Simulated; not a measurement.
Where the default PAW files enter, the runs use the earlier of the program's two default sets.

By PBEsol, the system below comes out a metal.

Number of open channels of spin up (imposed ferromagnetic order) at the Fermi level over the two-dimensional zone of Ni (Fm-3m, fcc (Cu type), 1 atom a cell, 10.5 Å³ an atom, -2 GPa at this level), current along the normal of (110), in fractions of the in-plane reciprocal vectors; no spin-orbit coupling.

Level of theory: PBEsol (plane waves, PAW).

```
|99555559999999999999999999999999555559|
|95555555559999999999999999999555555555|
|05555555555599999999999999955555555555|
|00555555555555999999999995555555555550|
|00555555555555599999999955555555555550|
|00555555555555555999995555555555555550|
|00055555555555555555555555555555555500|
|00055555555555555555555555555555555500|
|00055555555555555555555555555555555500|
|00055555555555555555555555555555555500|
|00055555555555555555555555555555555500|
|00055555555555555555555555555555555500|
|00055555555555555555555555555555555500|
|00055555555555555555555555555555555500|
|00055555555555555555555555555555555500|
|00055555555555555555555555555555555500|
|00055555555555555555555555555555555500|
|00055555555555555599955555555555555500|
|00555555555555599999999955555555555550|
|00555555555555999999999995555555555550|
|05555555555599999999999999955555555555|
|95555555559999999999999999999555555555|
|99555559999999999999999999999999555559|
|99999999999999999900099999999999999999|
```
Scale: ten equal steps from 0 (start of '0') to 2 (end of '9'), in the order '0123456789'; x runs from -0.500 to 0.474, y from -0.500 (bottom) to 0.462 (top), with two of the mesh's 26 rows left out, so that the upper and lower halves don't mirror each other exactly.

The cell's area is 8.54 Å². Estimate the mean number of channels and the conductance per area of one spin.

Mean 1.13 channels, 9 % of the zone closed; G/A = 3.874 × 10⁻⁵ S × 1.13 / 8.54 Å² = 0.51 × 10¹⁵ S/m².
